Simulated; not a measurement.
Given:

```yaml
crystal:
  lattice:
    - [5.71370, 0.00000, 0.00000]
    - [0.00000, 5.71370, 0.00000]
    - [2.85685, -2.85685, 4.04019]
  atoms:
    - { symbol: Mg, position: [0.75000, 0.75000, 0.50000] }
    - { symbol: Mg, position: [0.00000, 0.00000, 0.00000] }
    - { symbol: Al, position: [0.87500, 0.37500, 0.75000] }
    - { symbol: Al, position: [0.37500, 0.37500, 0.25000] }
    - { symbol: Al, position: [0.37500, 0.37500, 0.75000] }
    - { symbol: Al, position: [0.37500, 0.87500, 0.25000] }
    - { symbol: O, position: [0.13872, 0.58384, 0.72256] }
    - { symbol: O, position: [0.16616, 0.61128, 0.22256] }
    - { symbol: O, position: [0.13872, 0.13872, 0.72256] }
    - { symbol: O, position: [0.61128, 0.61128, 0.22256] }
    - { symbol: O, position: [0.58384, 0.13872, 0.27744] }
    - { symbol: O, position: [0.61128, 0.16616, 0.77744] }
    - { symbol: O, position: [0.13872, 0.13872, 0.27744] }
    - { symbol: O, position: [0.61128, 0.61128, 0.77744] }
```

Space group of this cell: Fd-3m, spinel. The cell is taken as given.

Level of theory: r2SCAN (plane waves, PAW).

The current runs along the normal of the first two printed vectors; no spin-orbit coupling. Scaled by the factor s: the length along the current (ions clamped). Meshes 8×8×8 and 6×6 across the current in all rows.

| s | mean pressure (GPa) | band gap (eV) |
|---|---|---|
| 0.97 | 7.5 | ? |
| 1.00 | 0.4 | 6.21 |
| 1.03 | -5.3 | 5.89 |

Take the slope of the band gap against ln s from the two given rows, extrapolate to s = 0.97, and say what the run there gives.

Slope = (5.89 − 6.21) / ln 1.03 = -10.8 eV. The line gives 6.21 + (-10.8) × ln 0.97 = 6.54 eV. The run gives 6.47 eV, 0.07 eV under the line, 21 % of the predicted step.
